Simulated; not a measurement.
```yaml
crystal:
  lattice:
    - [0.00079, 5.04116, 5.09090]
    - [0.02536, -5.04682, 5.09655]
    - [5.31058, -5.05677, 0.01637]
  atoms:
    - { symbol: Hf, position: [0.26908, 0.97804, 0.02214] }
    - { symbol: Hf, position: [0.77698, 0.46459, 0.03881] }
    - { symbol: Hf, position: [0.21470, 0.51775, 0.96751] }
    - { symbol: Ta, position: [0.70643, 0.01549, 0.96744] }
    - { symbol: Ta, position: [0.73241, 0.00751, 0.46790] }
    - { symbol: Hf, position: [0.22890, 0.49049, 0.46557] }
    - { symbol: Hf, position: [0.75123, 0.48901, 0.53105] }
    - { symbol: Hf, position: [0.25301, 0.99590, 0.52957] }
    - { symbol: O, position: [0.42365, 0.97599, 0.36657] }
    - { symbol: O, position: [0.89917, 0.47795, 0.36191] }
    - { symbol: O, position: [0.24189, 0.65505, 0.63881] }
    - { symbol: O, position: [0.72015, 0.15242, 0.62493] }
    - { symbol: O, position: [0.54353, 0.32931, 0.14484] }
    - { symbol: O, position: [0.02008, 0.86694, 0.11856] }
    - { symbol: O, position: [0.08644, 0.29821, 0.85662] }
    - { symbol: O, position: [0.60694, 0.79802, 0.86781] }
    - { symbol: O, position: [0.82936, 0.66391, 0.70908] }
    - { symbol: N, position: [0.35275, 0.14271, 0.74157] }
    - { symbol: O, position: [0.89088, 0.08064, 0.28912] }
    - { symbol: O, position: [0.39789, 0.60122, 0.27316] }
    - { symbol: O, position: [0.09708, 0.88132, 0.76647] }
    - { symbol: O, position: [0.64746, 0.35035, 0.79574] }
    - { symbol: O, position: [0.63897, 0.85957, 0.23113] }
    - { symbol: N, position: [0.12304, 0.35962, 0.22371] }
```

Values marked by level come from PBE (plane waves to 420 eV, PAW); PBE with spin-orbit coupling (plane waves to 420 eV, PAW). Geometries and values that name no level are of the first. Values not marked SOC have no spin–orbit coupling; the runs are not spin-polarised; PBE gaps are too small against experiment. Its k-point mesh 4×4×4, Fermi–Dirac width 0.01 eV.

Question: Give the composition and order of this alloy cell, and its volume, bond lengths and gap.

Answer: A 24-atom cell of (Hf,Ta)O(O,N) started in the polar orthorhombic (Pca2_1) structure, site fractions Hf 0.750, Ta 0.250, O 0.750, N 0.250, short-range order -0.17 in the first shell of the Hf/Ta sites and 0 in that of the mixed O/N sites (0 is random, a negative value favours unlike neighbours), space group P1 at the end.
The volume per atom is 11.34 Å³, the Hf–O bonds is 2.195 Å on average, from 2.009 to 2.530 (35) and the O–Ta bonds comes out as 2.092 Å on average, from 1.919 to 2.368 (13). The Hf–N bonds comes out as 2.146 Å on average, from 2.065 to 2.224 (7) and the N–Ta bonds comes out as 2.101 Å on average, from 2.101 to 2.101 (1). The check of the structure type comes out as not passed: over a tenth of the atoms count other neighbours than the ideal type within 1.2 times their shortest bond (scaled by covalent radii), so no mixing enthalpy is given and the PBE gap over the mesh and a search of the zone comes out as 2.93 eV. The PBE+SOC gap over the mesh and listed points off it is 2.91 eV.
